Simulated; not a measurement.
## Relaxation of the atoms of the (110) slab of N2 (cut from a parent of space group no. 205; 16 atoms in the cell) at several settings

```xyz
16
Lattice="5.5694 0.0000 0.0000 0.0000 7.8763 0.0000 0.0000 0.0000 18.8005" Properties=species:S:1:pos:R:3 pbc="T T T"
N      5.2497     4.9227     7.9659
N      0.3197     4.9227     8.8687
N      2.4650     6.8918     6.9027
N      3.1044     6.8918     6.0000
N      0.3197     1.4366     8.4173
N      5.2497     0.5324     8.4173
N      3.1044     2.5015     6.4513
N      2.4650     3.4057     6.4513
N      5.2497     0.9845    11.8978
N      0.3197     0.9845    12.8005
N      2.4650     2.9536    10.8346
N      3.1044     2.9536     9.9318
N      0.3197     5.3748    12.3492
N      5.2497     4.4706    12.3492
N      3.1044     6.4397    10.3832
N      2.4650     7.3439    10.3832
```

Base: PBE, PAW files run with an electronic-structure code. Its settings: basis.ecutwfc = 30.9 Ry; kpoints.mp_grid.grid = 5 4 1; hamiltonian.xc = pbe; hamiltonian.pseudopotentials = {kind: paw} (the program's default PAW files); scf.occupations.method = cold; scf.occupations.width = 0.02 Ry.

Each line gives the change from the base single point and the result:

- atoms moved at random; scf.convergence.dr2_threshold: default (1e-07 eV) → 0.001 eV; relax: default → atoms; relax.f_tol: default → 0.03 eV/Å: pressure averaged over the cell with its vacuum 0.04 GPa; largest force (vector length) 0.006 eV/Å; relaxation steps 15; free energy against the base single point -8.5 meV/atom.
- atoms moved at random; relax: default → atoms; relax.f_tol: default → 0.03 eV/Å: pressure averaged over the cell with its vacuum 0.03 GPa; largest force (vector length) 0.002 eV/Å; relaxation steps 24; free energy against the base single point -8.7 meV/atom.
- relax: default → atoms: pressure averaged over the cell with its vacuum 0.03 GPa; largest force (vector length) 0.002 eV/Å; relaxation steps 28; free energy against the base single point -8.7 meV/atom.

The starting cell comes from a database of computed structures (which also holds hypothetical and non-ambient phases and stackings), without a prior relaxation at this level. The slab is cut from that crystal, and its faces are unrelaxed in the base single point only. N2 is a molecular crystal held together largely by dispersion, which plain PBE lacks: in the last run the layers of molecules move apart and the slab thickens into the vacuum, so the relaxed structure and the energy gained are no guide to the real surface. Its lattice was rescaled in the plane by a random factor within 2.5 % of one. Spin polarisation is off, which suits closed-shell N2 molecules: the cut passes between them and breaks no bonds.

Keys are those of the program.
